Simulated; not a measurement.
Substrate model: beta-cristobalite SiO2(111) with single silanols, 2x2 cell, lowest Si atoms H-capped and held; cell 10.3 x 10.3 Å at 60°; in-plane lattice constant set by hand; about 7 Å thick over the host's atoms, 24 atoms held. Method: PBE-D3(BJ) (plane waves to 420 eV, PAW). k mesh 1 x 1 x 1. The slab states were run without spin polarisation. Results hold for this slab, coverage and mesh. Energies are static: no zero-point or thermal part. Each state was relaxed from one prepared geometry.

End state of this step: SiHCl3 exchanges a ligand with a surface O-H group and HCl forms. Atoms near the product:

```csv
atom,x (Å),y (Å),z (Å)
Si(12),7.367,4.551,7.605
O(29),5.893,5.212,7.499
O(34),6.557,0.726,7.494
O(36),7.460,3.153,6.797
O(50),7.593,4.230,9.223
H(51),6.145,3.282,9.932
O(52),2.373,4.251,9.249
H(53),3.216,3.883,9.570
O(54),4.811,-0.421,9.166
H(55),4.939,0.268,9.838
Si(a0),8.403,5.070,10.393
Cl(a1),5.075,2.737,10.475
Cl(a2),8.549,3.835,12.007
Cl(a3),7.277,6.717,10.919
H(a4),9.731,5.515,9.944
```

What energy does it take to move HCl into the gas, one a cell, with the surface relaxed behind it, and what are its closest contacts before it leaves?

0.48 eV. Its closest contacts to the rest of the cell: H(51)...O(50) 1.87 Å, Cl(a1)...H(53) 2.36 Å, Cl(a1)...H(55) 2.55 Å.

The cristobalite slab is an idealised model of a hydroxylated silica surface, not a relaxed bulk phase.
